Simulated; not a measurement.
**How far to go with the plane-wave cutoff: TiMo3 (Imm2, 4 atoms in the cell)**

```
CELL_PARAMETERS angstrom
     -1.57786     2.20389     4.46165
      1.57786    -2.20389     4.46165
      1.57786     2.20389    -4.46165
ATOMIC_POSITIONS crystal
  Ti 0.50560 0.00560 0.50000
  Mo 0.75659 0.75659 0.00000
  Mo 0.24341 0.24341 0.00000
  Mo 0.00000 0.50000 0.50000
```

Method of the run: PBEsol, default PAW files made with PBE (plane waves).

Base settings: basis.ecutwfc = 420 eV; kpoints.mp_grid.grid = 6 6 6; hamiltonian.xc = pbesol; hamiltonian.pseudopotentials = {kind: paw} (the program's default PAW files); scf.occupations.method = gaussian; scf.occupations.width = 0.1 eV.

The second cell is the first with its lattice scaled by 0.98.

The mesh stays at the base's, so the ladder's end is converged at best in this setting alone.

The first pressure column holds the program's estimate of the finite-basis (Pulay) stress, which hides part of the cutoff error; the other is without it.

Only quantities that move along the ladder and can be compared are tabulated.

The count of work is k-points × plane waves × bands × iterations; it is no time. 

The starting cell comes from a database of computed structures (which also holds hypothetical and non-ambient phases and stackings), without a prior relaxation at this level. Its lattice was rescaled by up to half a per cent. One atom (Ti) was moved a little off its site on purpose, which lowers the symmetry from Immm to Imm2. Spin polarisation is off. In the base run, with a pressure of about -3 GPa the cell is away from its equilibrium volume at this level. Without a gap this mesh is coarse (it stands for a supercell whose shortest vector is 19 Å).

Steps (basis.ecutwfc): 145 eV; 170 eV; 190 eV; 210 eV; 230 eV; 250 eV; 295 eV; 335 eV; 380 eV; 420 eV; 460 eV; 505 eV; 565 eV; 630 eV; 735 eV; 840 eV; 1010 eV.

**Question.** What is the coarsest basis.ecutwfc that holds the forces within 0.005 eV/Å of the last step, with all finer ones?

**Answer.** 335 eV, at 0.19 of the last step's count of work; the step before is off by 0.020 eV/Å.

**Question.** What is the coarsest basis.ecutwfc that holds the pressure (with the Pulay estimate) within 1 GPa of the last step, with all finer ones?

**Answer.** 250 eV, at 0.14 of the last step's count of work; the step before is off by 2.7 GPa.

**Question.** What is the coarsest basis.ecutwfc that holds the energy of the compressed cell less the first within 0.2 meV/atom of the last step, with all finer ones?

**Answer.** 335 eV, at 0.19 of the last step's count of work; the step before is off by 0.81 meV/atom.

```csv
basis.ecutwfc,free energy less the last step's (meV/atom),energy of the compressed cell less the first (meV/atom),pressure (GPa),pressure without the Pulay estimate (GPa),largest difference of a force vector from the last step's (eV/Å),count of work / last
145 eV,22376.85,-358.21,-71.25,-688.12,0.949,0.072
170 eV,10983.50,-92.06,-13.75,-407.39,1.402,0.095
190 eV,5800.63,53.60,-1.59,-250.37,0.778,0.11
210 eV,2947.10,37.01,4.16,-148.61,0.288,0.12
230 eV,1399.69,54.75,-0.56,-84.01,0.184,0.13
250 eV,643.69,31.28,-2.42,-46.46,0.153,0.14
295 eV,96.75,22.06,-3.39,-12.35,0.020,0.16
335 eV,13.47,22.74,-3.24,-4.89,0.002,0.19
380 eV,1.66,22.99,-3.21,-3.33,0.000,0.23
420 eV,0.96,22.95,-3.22,-3.25,0.000,0.27
460 eV,0.63,22.91,-3.23,-3.25,0.000,0.31
505 eV,0.38,22.89,-3.23,-3.24,0.000,0.35
565 eV,0.25,22.88,-3.23,-3.24,0.000,0.42
630 eV,0.16,22.88,-3.23,-3.24,0.000,0.49
735 eV,0.08,22.87,-3.23,-3.24,0.000,0.62
840 eV,0.04,22.87,-3.23,-3.24,0.000,0.76
1010 eV,0.00,22.87,-3.23,-3.23,0.000,1.0
```

The energy difference between the two cells stays within 1 meV/atom of the last step's from 295 eV on, the total only from 420 eV on: much of the error is common to both cells and cancels.

At the lowest cutoff the pressure without the Pulay estimate lies 685 GPa under the last step's, the usual sign of Pulay stress in an incomplete plane-wave basis.

Keys are those of the program.
